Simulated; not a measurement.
NaI: response to strain

Consider NaI in the rock salt structure (space group Fm-3m, No. 225).

```
CELL_PARAMETERS angstrom
      0.00000     3.26405     3.26405
      3.26405     0.00000     3.26405
      3.26405     3.26405     0.00000
ATOMIC_POSITIONS crystal
  Na 0.00000 0.00000 0.00000
  I  0.50000 0.50000 0.50000
```

Cartesian axes are those of the cell as printed.

Strains are applied to the cell and any free atomic positions relax; under biaxial strain the out-of-plane vector relaxes too.

All numbers come from PBE, PAW, 420 eV (no SOC).

Candidates:
(a) biaxial strain −1.00 %, plane normal [001], relaxed out of plane
(b) biaxial strain +2.50 %, plane normal [001], relaxed out of plane
(c) biaxial strain +3.00 %, plane normal [001], relaxed out of plane

Problem. Order them by out-of-plane strain, lowest first.

Solution. (c) biaxial strain +3.00 %, plane normal [001], relaxed out of plane (-1.50 %), (b) biaxial strain +2.50 %, plane normal [001], relaxed out of plane (-1.25 %), (a) biaxial strain −1.00 %, plane normal [001], relaxed out of plane (+0.57 %)

No phonon test of stability was made.
